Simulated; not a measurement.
# A constructed model of the (110) surface of bcc W, a layer of In in place of the third plane (bottom of the slab: a bare face, its two planes held)

Calculation: PBE (plane waves to 420 eV, PAW).

Slab: 6 atoms, 11.0 Å thick at the start with caps and adatoms (thin: gaps and levels are the slab's own); k 14x14x1, smearing 0.1 eV, dipole-corrected; 2 atoms held, the rest relaxed; start symmetry kept, larger cells not searched; no spin, no spin-orbit, no U. The In layer was placed below the surface by construction; this is not shown to be its most stable place.

- work function of the top face = 4.74 eV
- energy released by relaxation = 0.88 eV
- cost = around 2.9 core-minutes (rough)
